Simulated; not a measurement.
ZrSiO4, pressure series

Take ZrSiO4 (space group I4_1/amd, No. 141; a = 6.678 Å, c = 6.024 Å) as the base.

Cell and atoms are relaxed at each pressure.

Levels (PAW, earlier PAW set): PBE (420 eV, scalar-relativistic without spin-orbit coupling); r2SCAN (500 eV, no spin-orbit coupling).

The base cell above is that of PBE; each level relaxes its own structures.

```
case              lattice parameter a, PBE  lattice parameter a, r2SCAN
----------------  ------------------------  ---------------------------
pressure −2 GPa                    6.705 Å                            ?
pressure −1 GPa                    6.691 Å                      6.635 Å
pressure 1.8 GPa                   6.654 Å                            ?
pressure 4.2 GPa                   6.625 Å                      6.577 Å
pressure 9 GPa                     6.573 Å                      6.530 Å
pressure 18 GPa                    6.490 Å                            ?
pressure 30 GPa                    6.400 Å                            ?
pressure 45 GPa                    6.308 Å                      6.284 Å
pressure 60 GPa                    6.231 Å                      6.210 Å
```

Task: Complete the table.

Result: 
- pressure −2 GPa, lattice parameter a, r2SCAN: 6.647 Å
- pressure 1.8 GPa, lattice parameter a, r2SCAN: 6.603 Å
- pressure 18 GPa, lattice parameter a, r2SCAN: 6.454 Å
- pressure 30 GPa, lattice parameter a, r2SCAN: 6.370 Å

PBE lies above r2SCAN in every row, by 0.020 Å to 0.058 Å. They put the cases in the same order.

Load acts through the strain it causes; cell and atoms are relaxed under it. Stability against distortions was not tested. Competing high-pressure phases were not computed.
